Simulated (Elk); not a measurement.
Elk run on a WS2 monolayer in vacuum (P-6m2, 3 atoms in the cell): self-consistent single point

Level of theory: LDA (PW92), all-electron FP-LAPW, Elk's shipped species files, default APW+lo basis in Elk.

Input:

```
tasks
  0

rmtscf
  0.85

stype
  0

swidth
  0.0001

maxscl
  100

avec
    5.9600320317    0.0000004166    0.0000000000
   -2.9800163766    5.1615389385    0.0000000000
    0.0000000000    0.0000000000   31.7340574273

atoms
  2
  'W.in'
  1
  0.0000000000  0.0000000000  0.0000000000    0.0 0.0 0.0
  'S.in'
  2
  0.3333333333  0.6666666667  0.9080000000    0.0 0.0 0.0
  0.3333333333  0.6666666667  0.0920000000    0.0 0.0 0.0

ngridk
  6 6 1
```

Output, abridged:

```
│ Elk code version 10.2.4 │

All units are atomic (Hartree, Bohr, etc.)

│ Ground-state run starting from atomic densities │

Lattice vectors :
   5.960032032      0.4166000000E-06   0.000000000
  -2.980016377       5.161538938       0.000000000
   0.000000000       0.000000000       31.73405743

Unit cell volume      :    976.2328617
Brillouin zone volume :   0.2540891863

Muffin-tin inner radius fraction :   0.1000000000E-01

Nuclei treated as point charges

Species :    1 (W)
 parameters loaded from : W.in
 name : tungsten
 nuclear charge    :   -74.00000000
 electronic charge :    74.00000000
 atomic mass :    335119.8190
 muffin-tin radius :    2.380000000
 number of radial points in muffin-tin :    697
 atomic positions (lattice), magnetic fields (Cartesian) :
   1 :   0.00000000  0.00000000  0.00000000    0.00000000  0.00000000  0.00000000

Species :    2 (S)
 parameters loaded from : S.in
 name : sulphur
 nuclear charge    :   -16.00000000
 electronic charge :    16.00000000
 atomic mass :    58450.91926
 muffin-tin radius :    1.870000000
 number of radial points in muffin-tin :    397
 atomic positions (lattice), magnetic fields (Cartesian) :
   1 :   0.33333333  0.66666667  0.90800000    0.00000000  0.00000000  0.00000000
   2 :   0.33333333  0.66666667  0.09200000    0.00000000  0.00000000  0.00000000

Total number of atoms per unit cell :    3

Spin treatment :
 spin-unpolarised

Number of Bravais lattice symmetries :   24
Number of crystal symmetries         :   12
Crystal has no inversion symmetry
Complex Hermitian eigensolver will be used

k-point grid :      6     6     1
k-point offset :    0.000000000       0.000000000       0.000000000
k-point set is reduced with full crystal symmetry group
Total number of k-points :       10

Muffin-tin radius times maximum |G+k| :    7.000000000
 using average radius
Maximum |G+k| for APW functions       :    3.431372549
Maximum (1/2)|G+k|²                   :    5.887158785
Maximum |G| for potential and density :    12.00000000
 potential will be trimmed for |G| > 2 gkmax
Constant for pseudocharge density :    7
Radial integration step length :    4

G-vector grid sizes :     24    24   125
Number of G-vectors :    28549

Maximum angular momentum used for
 APW functions                      :    8
 outer part of muffin-tin           :    6
 inner part of muffin-tin           :    1

Total nuclear charge    :   -106.0000000
Total core charge       :    66.00000000
Total valence charge    :    40.00000000
Total excess charge     :    0.000000000
Total electronic charge :    106.0000000

Effective Wigner radius, rₛ :    1.300328205

Number of empty states         :   12
Total number of valence states :   32
Total number of core states    :   66

Total number of local-orbitals :   42

Exchange-correlation functional :      3     0     0
 Perdew-Wang/Ceperley-Alder, Phys. Rev. B 45, 13244 (1992)
 gradient requirement :    0
 local density approximation (LDA)

Smearing type :    0
 Gaussian
Smearing width :   0.1000000000E-03
Effective electronic temperature (K) :    31.57750248

Mixing type :    3
 Broyden mixing, J. Phys. A: Math. Gen. 17, L317 (1984)

Kohn-Sham potential initialised from atomic data

│ Self-consistent loop started │
│ Loop number : 1 │
 total energy                :     -16950.9415441
│ Loop number : 2 │
 total energy                :     -16951.2446151
RMS change in Kohn-Sham potential (target) :   0.1191752945     (  0.1000000000E-05)
Absolute change in total energy (target)   :   0.3030710386     (  0.1000000000E-03)
│ Loop number : 3 │
 total energy                :     -16951.2408737
RMS change in Kohn-Sham potential (target) :   0.1066898898     (  0.1000000000E-05)
Absolute change in total energy (target)   :   0.7202628146E-01 (  0.1000000000E-03)
│ Loop number : 4 │
 total energy                :     -16954.0601776
RMS change in Kohn-Sham potential (target) :   0.5183013174E-01 (  0.1000000000E-05)
Absolute change in total energy (target)   :    2.837310546     (  0.1000000000E-03)
│ Loop number : 5 │
 total energy                :     -16952.4974948
RMS change in Kohn-Sham potential (target) :   0.3392290053E-01 (  0.1000000000E-05)
Absolute change in total energy (target)   :   0.8533551933     (  0.1000000000E-03)
│ Loop number : 6 │
 total energy                :     -16953.4365955
RMS change in Kohn-Sham potential (target) :   0.1085949320E-01 (  0.1000000000E-05)
Absolute change in total energy (target)   :   0.7257619162     (  0.1000000000E-03)
│ Loop number : 7 │
 total energy                :     -16952.8438446
RMS change in Kohn-Sham potential (target) :   0.7000697879E-03 (  0.1000000000E-05)
Absolute change in total energy (target)   :   0.4113104086     (  0.1000000000E-03)
│ Loop number : 8 │
 total energy                :     -16952.8477320
RMS change in Kohn-Sham potential (target) :   0.2536102443E-03 (  0.1000000000E-05)
Absolute change in total energy (target)   :   0.9894025973E-01 (  0.1000000000E-03)
│ Loop number : 9 │
 total energy                :     -16952.8335306
RMS change in Kohn-Sham potential (target) :   0.8282615903E-04 (  0.1000000000E-05)
Absolute change in total energy (target)   :   0.3893647929E-01 (  0.1000000000E-03)
│ Loop number : 10 │
 total energy                :     -16952.8287897
RMS change in Kohn-Sham potential (target) :   0.1559004096E-04 (  0.1000000000E-05)
Absolute change in total energy (target)   :   0.1447501576E-01 (  0.1000000000E-03)
│ Loop number : 11 │
 total energy                :     -16952.8323525
RMS change in Kohn-Sham potential (target) :   0.1572178362E-04 (  0.1000000000E-05)
Absolute change in total energy (target)   :   0.5594002869E-04 (  0.1000000000E-03)
│ Loop number : 12 │
 total energy                :     -16952.8316014
RMS change in Kohn-Sham potential (target) :   0.8347540268E-05 (  0.1000000000E-05)
Absolute change in total energy (target)   :   0.7650230764E-03 (  0.1000000000E-03)
│ Loop number : 13 │
 total energy                :     -16952.8313018
RMS change in Kohn-Sham potential (target) :   0.2040742670E-05 (  0.1000000000E-05)
Absolute change in total energy (target)   :   0.4909293966E-03 (  0.1000000000E-03)
│ Loop number : 14 │
 total energy                :     -16952.8309710
RMS change in Kohn-Sham potential (target) :   0.5609686048E-06 (  0.1000000000E-05)
Absolute change in total energy (target)   :   0.4535258086E-03 (  0.1000000000E-03)
│ Loop number : 15 │
 total energy                :     -16952.8310103
RMS change in Kohn-Sham potential (target) :   0.2690668637E-06 (  0.1000000000E-05)
Absolute change in total energy (target)   :   0.7409766113E-04 (  0.1000000000E-03)
Convergence targets achieved

│ Loop number : 16 │

Energies :
 Fermi                       :    -0.364868387318E-01
 sum of eigenvalues          :     -10374.9265358
 electron kinetic            :      18997.3670336
 core electron kinetic       :      18328.5554416
 Coulomb                     :     -35585.4080977
 Coulomb potential           :     -28888.3540305
 nuclear-nuclear             :      2455.72989895
 electron-nuclear            :     -47193.9219628
 Hartree                     :      9152.78396614
 Madelung                    :     -21141.2310824
 xc potential                :     -483.939538876
 exchange                    :     -354.623418856
 correlation                 :     -10.1665471055
 total energy                :     -16952.8310301

Density of states at Fermi energy :   0.8577773686E-05
 (states/Hartree/unit cell)

Estimated indirect band gap :   0.6687243014E-01
 from k-point      1 to k-point     10
Estimated direct band gap   :   0.6736253875E-01
 at k-point     10

Charges :
 core                        :    66.00000000
 valence                     :    40.00000000
 interstitial                :    7.312102572
 muffin-tins (core leakage)
  species :    1 (W)
   atom    1                 :    71.68002339     (  0.2688914059E-05)
  species :    2 (S)
   atom    1                 :    13.50393702     (  0.6421874998E-03)
   atom    2                 :    13.50393702     (  0.6421874998E-03)
 total in muffin-tins        :    98.68789743
 total calculated charge     :    105.9848235
 total charge                :    106.0000000
 error                       :   0.1517654764E-01

│ Self-consistent loop stopped │
```

The run converged in 16 iterations. The count includes the last loop, which Elk runs after its targets are met.

The starting cell comes from a database of computed structures (which also holds hypothetical and non-ambient phases and stackings), without a prior relaxation at this level. Its lattice was rescaled by a random factor within 2.5 % of one. Spin-orbit coupling is off. It would split the valence band at K and raise its top there, so the slightly indirect gap in this log is no evidence against the direct gap known for the monolayer. Values depend on the basis (sphere radii, cutoffs, local orbitals), which need not be converged.
